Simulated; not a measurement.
## (Al,La)N: Al13La3N16

A 32-atom cell of (Al,La)N started in the wurtzite structure, site fractions Al 0.812, La 0.188, short-range order -0.03 among the nearest mixed sites of the first mixed sublattice (0 is random, a negative value favours unlike neighbours), space group Cm at the end.

Methods: PBE (plane waves to 420 eV, PAW); HSE06 (plane waves to 420 eV, PAW). Geometries and values that name no level are of the first. Spin–orbit coupling is left out; PBE gaps are too small against experiment. Its k-point mesh 4×4×2, Fermi–Dirac width 0.01 eV. HSE06 ran on meshes of its own (3×3×2); its edges and gaps are taken over the mesh and over extra points off it, mostly where PBE has its edges.

- volume per atom = 12.29 Å³
- Al–N bonds (within 1.22 times the sum of covalent radii) = 1.948 Å on average, from 1.852 to 2.103 (52)
- La–N bonds (within 1.22 times the sum of covalent radii) = 2.630 Å on average, from 2.245 to 3.391 (18)
- check of the structure type = not passed: over a tenth of the atoms count other neighbours than the ideal type within 1.2 times their shortest bond (scaled by covalent radii), so no mixing enthalpy is given
- PBE gap over the mesh and listed points off it = 1.46 eV
- HSE06 gap (3×3×2 mesh) = 2.62 eV

```yaml
crystal:
  lattice:
    - [6.49613, 0.04651, -0.09909]
    - [-3.20779, 5.64907, 0.09909]
    - [-0.15882, 0.09170, 10.67286]
  atoms:
    - { symbol: Al, position: [0.15537, 0.35097, 0.02427] }
    - { symbol: Al, position: [0.16062, 0.31577, 0.47178] }
    - { symbol: Al, position: [0.15326, 0.84674, 0.00654] }
    - { symbol: Al, position: [0.16371, 0.83629, 0.48570] }
    - { symbol: Al, position: [0.65286, 0.34714, 0.99858] }
    - { symbol: La, position: [0.65455, 0.34545, 0.51306] }
    - { symbol: Al, position: [0.64903, 0.84463, 0.02427] }
    - { symbol: Al, position: [0.68423, 0.83938, 0.47178] }
    - { symbol: Al, position: [0.32333, 0.16809, 0.24206] }
    - { symbol: Al, position: [0.34314, 0.14547, 0.75545] }
    - { symbol: Al, position: [0.32502, 0.67498, 0.24779] }
    - { symbol: La, position: [0.36479, 0.63521, 0.74800] }
    - { symbol: Al, position: [0.82543, 0.17457, 0.23884] }
    - { symbol: La, position: [0.87523, 0.12477, 0.76846] }
    - { symbol: Al, position: [0.83191, 0.67667, 0.24206] }
    - { symbol: Al, position: [0.85453, 0.65686, 0.75545] }
    - { symbol: N, position: [0.16343, 0.34564, 0.19945] }
    - { symbol: N, position: [0.20986, 0.29144, 0.64741] }
    - { symbol: N, position: [0.15668, 0.84332, 0.18432] }
    - { symbol: N, position: [0.16376, 0.83624, 0.68273] }
    - { symbol: N, position: [0.65230, 0.34770, 0.18609] }
    - { symbol: N, position: [0.66996, 0.33004, 0.74452] }
    - { symbol: N, position: [0.65436, 0.83657, 0.19945] }
    - { symbol: N, position: [0.70856, 0.79014, 0.64741] }
    - { symbol: N, position: [0.29996, 0.14060, 0.41495] }
    - { symbol: N, position: [0.30511, 0.17899, 0.93938] }
    - { symbol: N, position: [0.33308, 0.66692, 0.43362] }
    - { symbol: N, position: [0.32075, 0.67925, 0.97257] }
    - { symbol: N, position: [0.84154, 0.15846, 0.42002] }
    - { symbol: N, position: [0.82324, 0.17676, 0.98767] }
    - { symbol: N, position: [0.85940, 0.70004, 0.41495] }
    - { symbol: N, position: [0.82101, 0.69489, 0.93938] }
```
